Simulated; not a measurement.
Subject: the formation energy, per As atom, of a full (001) layer of neutral As_Si in Si (diamond, Fd-3m), not of an isolated As atom. Reaction: As (R-3m) + 31 Si (diamond) → cell A.

Cell A: a supercell of 32 sites of Si (diamond, Fd-3m) with As on a Si site (4 Si at 2.37 Å); the cell is one site wide, so As and its nearest images lie 3.83 Å apart and fill a whole atomic layer; an odd number of electrons; spin state with PBE: no moments, k-point mesh 6×6×1.
```
CELL_PARAMETERS angstrom
      3.83354     0.00000     0.00000
      0.00000     3.83354     0.00000
      0.00000     0.00000    43.37154
ATOMIC_POSITIONS crystal
  As 0.00000 0.00000 0.00000
  Si 0.50000 0.00000 0.03233
  Si 0.50000 0.50000 0.06243
  Si 0.00000 0.50000 0.09335
  Si 0.00000 0.00000 0.12453
  Si 0.50000 0.00000 0.15579
  Si 0.50000 0.50000 0.18702
  Si 0.00000 0.50000 0.21827
  Si 0.00000 0.00000 0.24957
  Si 0.50000 0.00000 0.28088
  Si 0.50000 0.50000 0.31218
  Si 0.00000 0.50000 0.34348
  Si 0.00000 0.00000 0.37478
  Si 0.50000 0.00000 0.40609
  Si 0.50000 0.50000 0.43739
  Si 0.00000 0.50000 0.46870
  Si 0.00000 0.00000 0.50000
  Si 0.50000 0.00000 0.53130
  Si 0.50000 0.50000 0.56261
  Si 0.00000 0.50000 0.59391
  Si 0.00000 0.00000 0.62522
  Si 0.50000 0.00000 0.65652
  Si 0.50000 0.50000 0.68782
  Si 0.00000 0.50000 0.71912
  Si 0.00000 0.00000 0.75043
  Si 0.50000 0.00000 0.78173
  Si 0.50000 0.50000 0.81298
  Si 0.00000 0.50000 0.84421
  Si 0.00000 0.00000 0.87547
  Si 0.50000 0.00000 0.90665
  Si 0.50000 0.50000 0.93757
  Si 0.00000 0.50000 0.96767
```

Reference: As (R-3m), 2 atoms in the cell, k-point mesh 12×12×12 on the run's own vectors. Conventional cell: a = b = 3.784 Å, c = 10.104 Å, α = β = 90.00°, γ = 120.00°.

Reference: Si (diamond, Fd-3m), 32 atoms in the cell, the relaxed perfect crystal repeated, atoms not moved again, k-point mesh 6×6×1 on the run's own vectors.

All numbers come from an electronic-structure code, plane waves with PAW, the program's default PAW set, cutoff 420 eV, 500 eV for r2SCAN. The structures are at rest with PBE+D3(BJ), within the held lattices; other levels are single points on them. HSE06 runs on coarser k-point meshes, mended by the PBE difference between the two meshes. Some cells are metallic or hold partly filled levels, where a hybrid on a coarse mesh is less sure. Neutral cells; Fermi-Dirac smearing of at most 0.05 eV in the solids, energies taken to zero width. The lattices are those relaxed with PBE+D3(BJ), so at other levels the solids can be strained, which adds to the spread. Larger cells are relaxed from a start prepared with the learned potential CHGNet, on a coarser mesh till forces fall under 0.03 eV/Å, which some starts already meet. A dispersion term (D3(BJ), or D4 for r2SCAN) was computed beside these levels and is taken off wherever the name lacks it. Static lattices, no vibrational contributions. No structure search was made; lower ones may exist. Values are for these cell sizes. The state moves with the level: A has a net moment of 0.4 μB with HSE06 and 0.0 μB with PBE. Mesh and cell size may move defect energies by 0.1 eV or more.

Task: Estimate the value that PBE returns for this input.

Result: 0.63 eV, for As (R-3m) + 31 Si (diamond) → cell A.

Task: List the value at the remaining levels and say how far they part.

Result: 
```
Method      value (eV)  less PBE
----------  ----------  --------
PBE+D3(BJ)        0.62     -0.01
r2SCAN+D4         0.62     -0.01
HSE06             0.67      0.04
```

The levels shown span 0.05 eV, from PBE+D3(BJ) (0.62) to HSE06 (0.67).
